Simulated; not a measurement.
H-capped BAs nanowire along [111], 38 atoms a period besides the caps

Levels: PBE (plane waves to 420 eV, PAW); PBE with spin-orbit coupling; r2SCAN (plane waves to 500 eV, PAW). Unmarked values and the geometry are of the first. Mesh 1×1×4. No spin polarisation. Isolated but for its images some 11 Å away. An idealised model, cut from the bulk lattice. Only distortions within the start's symmetry and period were free. Values not marked SOC lack spin–orbit coupling. Buckling under compression is shut out by symmetry and the short period.

- period along the axis (68 atoms) = 8.370 Å
- largest distance between nuclei across the axis = 10.37 Å
- energy over the bulk AsB and H2 molecule = +12 meV per atom other than the caps
- PBE gap = 3.08 eV, indirect, from Γ to k = 0.250 × 2π/c
- electron mass along the axis (PBE) = 0.91 mₑ
- hole mass along the axis (PBE) = 0.28 mₑ
- valence and conduction edges under the vacuum level (PBE) = 5.01 and 1.93 eV
- PBE+SOC gap at this geometry = 3.08 eV
- r2SCAN gap at this geometry = 3.37 eV
- axial stiffness dF/dε = 136 nN

```yaml
crystal:
  lattice:
    - [21.50000, 0.00000, 0.00000]
    - [0.00000, 20.50000, 0.00000]
    - [0.00000, 0.00000, 8.36976]
  atoms:
    - { symbol: B, position: [0.32298, 0.50000, 0.66609] }
    - { symbol: As, position: [0.32800, 0.50000, 0.91250] }
    - { symbol: B, position: [0.37011, 0.41698, 0.99952] }
    - { symbol: As, position: [0.37379, 0.41720, 0.24597] }
    - { symbol: B, position: [0.37011, 0.58302, 0.99952] }
    - { symbol: As, position: [0.37379, 0.58280, 0.24597] }
    - { symbol: B, position: [0.41605, 0.33355, 0.33248] }
    - { symbol: As, position: [0.41848, 0.33796, 0.57756] }
    - { symbol: B, position: [0.41616, 0.50000, 0.33677] }
    - { symbol: As, position: [0.41461, 0.50000, 0.58602] }
    - { symbol: B, position: [0.41605, 0.66645, 0.33248] }
    - { symbol: As, position: [0.41848, 0.66204, 0.57756] }
    - { symbol: B, position: [0.46288, 0.41863, 0.66988] }
    - { symbol: As, position: [0.46182, 0.41670, 0.91886] }
    - { symbol: B, position: [0.46288, 0.58137, 0.66988] }
    - { symbol: As, position: [0.46182, 0.58330, 0.91886] }
    - { symbol: B, position: [0.50791, 0.33354, 0.99951] }
    - { symbol: As, position: [0.50625, 0.33699, 0.24597] }
    - { symbol: B, position: [0.50767, 0.50000, 0.99912] }
    - { symbol: As, position: [0.50768, 0.50000, 0.25043] }
    - { symbol: B, position: [0.50791, 0.66646, 0.99951] }
    - { symbol: As, position: [0.50625, 0.66301, 0.24597] }
    - { symbol: B, position: [0.55343, 0.41688, 0.33677] }
    - { symbol: As, position: [0.55420, 0.41548, 0.58602] }
    - { symbol: B, position: [0.55343, 0.58312, 0.33677] }
    - { symbol: As, position: [0.55420, 0.58452, 0.58602] }
    - { symbol: B, position: [0.60001, 0.33225, 0.66608] }
    - { symbol: As, position: [0.59751, 0.33680, 0.91249] }
    - { symbol: B, position: [0.59727, 0.50000, 0.66988] }
    - { symbol: As, position: [0.59939, 0.50000, 0.91886] }
    - { symbol: B, position: [0.60001, 0.66775, 0.66608] }
    - { symbol: As, position: [0.59751, 0.66320, 0.91249] }
    - { symbol: B, position: [0.64501, 0.41656, 0.99951] }
    - { symbol: As, position: [0.64299, 0.41979, 0.24597] }
    - { symbol: B, position: [0.64501, 0.58344, 0.99951] }
    - { symbol: As, position: [0.64299, 0.58021, 0.24597] }
    - { symbol: B, position: [0.69093, 0.50000, 0.33247] }
    - { symbol: As, position: [0.68608, 0.50000, 0.57755] }
    - { symbol: H, position: [0.29793, 0.54971, 0.62218] }
    - { symbol: H, position: [0.29793, 0.45029, 0.62218] }
    - { symbol: H, position: [0.26180, 0.50000, 0.97800] }
    - { symbol: H, position: [0.34380, 0.36823, 0.95543] }
    - { symbol: H, position: [0.30749, 0.41712, 0.30977] }
    - { symbol: H, position: [0.34380, 0.63177, 0.95543] }
    - { symbol: H, position: [0.30749, 0.58288, 0.30977] }
    - { symbol: H, position: [0.38950, 0.28533, 0.28714] }
    - { symbol: H, position: [0.35327, 0.33263, 0.64462] }
    - { symbol: H, position: [0.44673, 0.27607, 0.64458] }
    - { symbol: H, position: [0.38950, 0.71467, 0.28714] }
    - { symbol: H, position: [0.44673, 0.72393, 0.64458] }
    - { symbol: H, position: [0.35327, 0.66737, 0.64462] }
    - { symbol: H, position: [0.48080, 0.28527, 0.95543] }
    - { symbol: H, position: [0.53933, 0.27674, 0.30978] }
    - { symbol: H, position: [0.48080, 0.71473, 0.95543] }
    - { symbol: H, position: [0.53933, 0.72326, 0.30978] }
    - { symbol: H, position: [0.57147, 0.28465, 0.62219] }
    - { symbol: H, position: [0.65358, 0.33434, 0.62215] }
    - { symbol: H, position: [0.63061, 0.27668, 0.97798] }
    - { symbol: H, position: [0.57147, 0.71535, 0.62219] }
    - { symbol: H, position: [0.65358, 0.66566, 0.62215] }
    - { symbol: H, position: [0.63061, 0.72332, 0.97798] }
    - { symbol: H, position: [0.69842, 0.41705, 0.95542] }
    - { symbol: H, position: [0.67620, 0.35962, 0.30977] }
    - { symbol: H, position: [0.69842, 0.58295, 0.95542] }
    - { symbol: H, position: [0.67620, 0.64038, 0.30977] }
    - { symbol: H, position: [0.74403, 0.50000, 0.28713] }
    - { symbol: H, position: [0.72308, 0.55658, 0.64459] }
    - { symbol: H, position: [0.72308, 0.44342, 0.64459] }
```
